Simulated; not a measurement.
The starting structures come from a database of crystals and need not be the phases stable at ambient conditions.

 Where the default PAW files enter, the runs use the earlier of the program's two default sets.

## Evanescent states of BaAg₂GeS₄ (I-42m, not sure to be the ambient phase, 8 atoms a cell, 24.4 Å³ an atom, -3 GPa at this level) along the normal of (110)

Computed with PBEsol (plane waves, PAW).

No gap correction and no spin-orbit coupling; mid-gap values are interpolated between computed energies.

Energies count from the valence-band top; κ is the least over a 6×6 mesh across the current.

| E (eV) | κ (1/Å) | where |
|---|---|---|
| 0.03 | 0.056 | off Γ |
| 0.07 | 0.096 | off Γ |
| 0.12 | 0.110 | Γ |
| 0.17 | 0.102 | Γ |
| 0.23 | 0.094 | Γ |
| 0.28 | 0.084 | Γ |
| 0.33 | 0.071 | Γ |
| 0.38 | 0.056 | Γ |
| 0.42 | 0.032 | Γ |

Q: How thick must the barrier be to attenuate the transmission by 10^6 when the electrodes' Fermi level lies at 0.23 eV, and what attenuation does that film give at 0.12 eV?

A: d = 6 ln 10 / (2 × 0.094) = 73.5 Å. At 0.12 eV it gives 6 × 0.110/0.094 = 7.0 decades.
